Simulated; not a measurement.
N on the 1x1 (110) surface of 3C silicon carbide (cut with top plane C + Si), one in a 2x2 cell, started at the site 'top C'

Computed with PBE (plane waves to 420 eV, PAW).

Model: 49-atom slab, 7.7 Å thick at the start under the adsorbate (thin: gaps and levels are the slab's own), 3x3x1 mesh, Fermi-Dirac 0.01 eV, dipole correction, 24 atoms held, the rest relaxed; held to the start's symmetry, so lower structures may exist; spin-polarised, ending with about 1.0 μB a cell; orders that need a larger cell were not tried, no spin-orbit, no U, no dispersion correction. At the end it is bonded to C + 2 Si. In PBE it is, or lies within 0.03 eV of, the lowest of the starts that converged.

The adsorption energy against ½ N2(g) is 0.72 eV, the change of the step from the bottom to the top vacuum level, against the clean slab comes out as 0.046 eV and the energy released by relaxation comes out as 2.25 eV. The height of the binding atom over the mean of the host atoms within 0.3 Å of the top one is 0.893 Å and the magnetic moment of the cell is 1.00 μB. The nearest host atoms of the binding atom is C at 1.44 Å, Si at 1.83 Å, Si at 1.83 Å, the largest move of a host atom is 0.20 Å and the note is the adsorbate left its starting site by 1.0 Å. The cost is very roughly 29 core-minutes.

A negative adsorption energy means that the adsorbate is more stable on the surface than in its reference.
